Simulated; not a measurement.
# TaN, pressure series

Start from TaN in the rock salt structure (space group Fm-3m, No. 225; a = 4.375 Å).

Cell and atoms are relaxed at each pressure.

Level of theory: PBEsol (PAW; 420 eV plane waves; no spin-orbit coupling), earlier PAW set.

Notes on the quantities. enthalpy: H = E + PV relative to the base's energy.

| change | shortest interatomic distance | enthalpy |
|---|---|---|
| base | 2.187 Å | – |
| pressure −2 GPa | [?] | -0.13 eV/atom |
| pressure −1 GPa | 2.189 Å | -0.07 eV/atom |
| pressure 0.9 GPa | 2.185 Å | +0.06 eV/atom |
| pressure 2.1 GPa | 2.183 Å | +0.14 eV/atom |
| pressure 4.5 GPa | 2.178 Å | +0.29 eV/atom |
| pressure 9 GPa | 2.170 Å | +0.58 eV/atom |
| pressure 15 GPa | 2.159 Å | +0.96 eV/atom |
| pressure 22.5 GPa | 2.147 Å | +1.43 eV/atom |
| pressure 30 GPa | 2.136 Å | +1.89 eV/atom |

Q: Complete the table.

A: 
- pressure −2 GPa, shortest interatomic distance: 2.191 Å

Load acts through the strain it causes; cell and atoms are relaxed under it. Whether these cells are dynamically stable was not tested. No other phases were tried under pressure. The final runs are not spin-polarised. This is not the structure that TaN has at room temperature and ambient pressure.
